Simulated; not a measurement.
The parent structure is Ni₃Si in the Cu3Au type structure (space group Pm-3m, No. 221; a = 3.5063 Å; non-magnetic).

(Cell as relaxed with PBE.)

Levels (PAW): PBE (420 eV, without spin-orbit coupling); PBEsol (420 eV, no spin-orbit coupling).

Each level relaxes its own structure.

| quantity | PBE | PBEsol |
|---|---|---|
| volume per atom | 10.78 Å³ | ? |
| lattice parameter a | 6.626 bohr | ? |
| band gap | zero | ? |

Task: Predict the PBEsol column.

Result: 
- volume per atom, PBEsol: 10.37 Å³
- lattice parameter a, PBEsol: 6.540 bohr
- band gap, PBEsol: zero

PBE's volume per atom lies 0.41 Å³ above PBEsol's (4.0 %); PBE's lattice parameter a lies 0.086 bohr above PBEsol's (1.3 %); the two agree on the band gap. Neither level is exact; PBEsol is the comparison here, not a measurement.

Stability against distortions was not tested. Starting moments died away, wholly or in part, for the base; another magnetic solution may exist. All final runs are without spin polarisation. Ni3Si is a metal at both levels.
